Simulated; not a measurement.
**TlCl: strain along the normal**

TlCl (CsCl type, Pm-3m, 29.661 Å³/atom at rest) under an equal strain ε in the (001) plane with the normal axis free, as in a coherent film. PBE in a plane-wave DFT program (PAW, default set), 420 eV, 9×9×9 Γ-centred mesh, Fermi-Dirac smearing 0.05 eV; ions are relaxed within the symmetry of each cell.

Here s stands for strain and y for normal strain.

```
strain (%)  normal strain (%)
----------  -----------------
-1.50                    1.04
-1.00                    0.68
-0.50                    0.33
0.00                     0.00
0.50                    -0.33
1.00                    -0.64
1.50                    -0.94
3.00                        ?
```

Problem. Fit y against s with a straight line, and predict the withheld value at s = 3.00.

Solution. Means: s 0, y 0.020. About the means, the sum of products is -4.6200 and the sum of squares of s is 7.0000; the slope is their ratio. Least squares gives y = 0.020 - 0.6600·s. Residuals (row less fit): 0.030, 0.000, -0.020, -0.020, -0.020, 0.000, 0.030; standard error 0.024 (degrees of freedom: 5). The slope, -0.66 ± 0.01, is the elastic response of the normal axis, −2C12/C11 for this plane. At the withheld row, y = 0.020 - 0.6600 × 3.0 = -1.960%. The calculation gives -1.74%, 0.220% above the prediction (7.9 % of the range of y in the table with the withheld value included). The row lies outside the fitted rows, so this is an extrapolation. From the scatter of the fitted rows alone, a prediction at this place has a standard error of 0.038%, so the miss is 5.8 times that.

One order more, fitted to all 13 runs of the series, follows each within 0.01, so the miss is the next term of a smooth law. The primitive cell can neither tilt nor turn polar against its symmetry, as such crystals can under strain. Rows are the converged runs of the series near zero and its far end; series whose fitted rows scatter by over a few per cent of the range, as at a crossing or softening among them, aren't shown in this form. Most that stay on the fit to the last digits aren't either.
